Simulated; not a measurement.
The reference is PbTe in the rock salt structure (space group Fm-3m, No. 225; a = 6.570 Å). Axes: x, y, z lie along the cube axes.

Level of theory: PBE, spin-orbit coupling left out.

For the base:

```
Item                     Value
-------------------  ---------
Smallest direct gap    0.83 eV
Band gap               0.83 eV
Pressure             -0.01 GPa
```

Modification: strain tensor (xx, yy, zz, yz, xz, xy) = (+1.04, −0.63, +2.13, −0.24, +0.06, −0.20) %; the atoms relax in the strained cell.

Predict the new smallest direct gap.

The smallest direct gap goes up by 0.01 eV to 0.84 eV.

How does this affect the band gap?

The band gap shrinks by 0.015 eV (0.83 eV → 0.81 eV).

Predict the new pressure.

The pressure (mean of the normal stresses, compression positive) falls by 0.85 GPa (-0.01 GPa → -0.86 GPa).

Spin-orbit coupling, missing from the scalar runs, can matter with Pb and Te. No phonon test of stability was made.
